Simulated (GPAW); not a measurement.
GPAW run on the (001) slab of Ag (cut from a parent of space group no. 225; 4 atoms in the cell): self-consistent single point.

Method of the run: PBE, GPAW PAW datasets PBE (gpaw-data 1.0.1) (plane waves; GPAW 25.7.0).

```xyz
4
Lattice="2.9065 0.0000 0.0000 -2.9065 2.9065 0.0000 0.0000 0.0000 20.1657" Properties=species:S:1:pos:R:3 pbc="T T T"
Ag     0.0000     0.0000     9.0552
Ag    -1.4533     1.4533     7.0000
Ag     0.0000     0.0000    13.1657
Ag    -1.4533     1.4533    11.1105
```

Reference input (self-consistent single point, DFT PBE, plane waves, GPAW PAW datasets PBE (gpaw-data 1.0.1)): mode = pw; ecut = 600 eV; xc = PBE; kpts = 7 7 1; mesh shift (steps) = 0 0 0; occupations.name = fermi-dirac; occupations.width = 0.1 eV; nbands = -12; convergence.forces = 0.001 eV/Å; symmetry.symmorphic = false; symmetry.tolerance = 0.0005; maxiter = 120. This run's input differs from it in these lines:

```diff
@@ -14,3 +14,3 @@
 
-calc = GPAW(mode={'name': 'pw', 'ecut': 600},
+calc = GPAW(mode={'name': 'pw', 'ecut': 300},
             xc='PBE',
```

Output, abridged:

```
     iter     time        total  log10-change:
                         energy   eigst   dens  force
iter:   1 --:--:--   -10.381355
iter:   2 --:--:--   -10.207681   -1.91  -1.53
iter:   3 --:--:--    -9.748045   -1.70  -1.57
iter:   4 --:--:--    -9.631609   -3.04  -2.05
iter:   5 --:--:--    -9.607267   -3.06  -2.13
iter:   6 --:--:--    -9.606284c  -3.59  -2.46
iter:   7 --:--:--    -9.597903c  -4.20  -2.71
iter:   8 --:--:--    -9.598037c  -5.21  -3.10
iter:   9 --:--:--    -9.597182c  -4.70  -3.13
iter:  10 --:--:--    -9.597087c  -6.01  -3.61
iter:  11 --:--:--    -9.597100c  -6.64  -3.77
iter:  12 --:--:--    -9.597115c  -6.71  -3.85
iter:  13 --:--:--    -9.597111c  -7.34  -3.93
iter:  14 --:--:--    -9.597104c  -7.10  -3.96
iter:  15 --:--:--    -9.597104c  -8.10c -4.19c
iter:  16 --:--:--    -9.597088c  -7.04  -4.24c
iter:  17 --:--:--    -9.597089c  -8.46c -4.91c -2.16
iter:  18 --:--:--    -9.597091c  -8.90c -5.09c -3.22c
Converged after 18 iterations.

Dipole moment: (0.000000, -0.000000, 0.000000) |e|*Ang

Energy contributions relative to reference atoms: (reference = -578391.305415)

Kinetic:         -6.416281
Potential:       -0.577033
External:        +0.000000
XC:              -4.952075
Entropy (-ST):   -0.053996
Local:           +2.375295
SIC:             +0.000000
--------------------------
Free energy:     -9.624089
Extrapolated:    -9.597091

Showing only first 2 kpts
 Kpt  Band  Eigenvalues  Occupancy
  0    32     -1.99793    2.00000
  0    33     -1.99792    2.00000
  0    34     -1.78359    2.00000
  0    35      0.63325    0.80304

  1    32     -2.01991    2.00000
  1    33     -2.00461    2.00000
  1    34     -0.61505    1.99999
  1    35      1.70153    0.00003

Fermi level: 0.59334

No gap
No difference between direct/indirect transitions
Energy (eV): -9.597091

Forces in eV/Ang:
  0 Ag    0.00000    0.00000   -0.14153
  1 Ag    0.00000    0.00000    0.05844
  2 Ag    0.00000    0.00000   -0.05844
  3 Ag   -0.00000    0.00000    0.14153

Stress tensor:
     0.014876    -0.000003     0.000000
    -0.000003     0.014876     0.000000
     0.000000     0.000000     0.013333
Stress (GPa, Voigt): [ 2.3833e+00  2.3833e+00  2.1362e+00  0.0000e+00  0.0000e+00 -5.0000e-04]
```

The run converged in 18 iterations. GPAW prints stress with tension positive. The in-plane stress of 2.38 GPa comes mostly from the low cutoff: at 600 eV it is 0.15 GPa. Against the reference run the free energy goes up by 255 meV/atom and the largest force, on the inner layers, moves little (0.143 to 0.142 eV/Å), while that on the outer layers goes from 0.034 to 0.058 eV/Å. The full log also holds: “site-packages/gpaw/utilities/gpts.py:44: UserWarning: Initial realspace grid (12,18,81) inconsistent with symmetries.”. The full log also holds: “site-packages/gpaw/utilities/gpts.py:71: UserWarning: Using symmetrized grid: (18,18,81).”.

The starting cell has typed, rounded lattice constants, without a prior relaxation at this level. The slab is cut from that crystal, and its faces are unrelaxed. Its lattice was rescaled by up to half a per cent.

Cost on one core of a shared machine: roughly 70 s.
